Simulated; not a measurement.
# C on the 1x1 (110) surface of 3C silicon carbide (cut with top plane C + Si), one in a 2x2 cell, started at the site 'hollow Si'

Host crystal: 3C silicon carbide, with a band gap (PBE, scalar-relativistic without spin-orbit coupling).

Calculation: PBE (plane waves to 420 eV, PAW).

Slab: 49 atoms, 7.7 Å thick at the start under the adsorbate (thin: gaps and levels are the slab's own); k 3x3x1, smearing 0.01 eV, dipole-corrected; 24 atoms held, the rest relaxed; held to the start's symmetry, so lower structures may exist; spin-polarised, ending with about 0.2 μB a cell, a value that depends on the mesh; orders that need a larger cell were not tried, no spin-orbit, no U, no dispersion correction. The slab shows no gap over 0.04 eV on its mesh. At the end the adsorbate sits between two surface C atoms, 1.85 Å from each, and 1.87 Å from one Si atom. In PBE this state lies 3.08 eV over the lowest of the starts that converged ('top C', where the adsorbate paired with a surface C atom).

```yaml
adsorption energy against an atom of graphite: 4.44 eV
work_function_of_the_top_face: 5.40 eV
change_of_the_step_from_the_bottom_to_the_top_vacuum_level_against_the_clean_slab: 0.26 eV
energy_released_by_relaxation: 0.62 eV
height of the binding atom over the mean of the host atoms within 0.3 Å of the top one: 1.297 Å
largest_move_of_a_host_atom: 0.32 Å
cost: about 11 core-minutes (a rough figure)
```

A negative adsorption energy means that the adsorbate is more stable on the surface than in its reference.
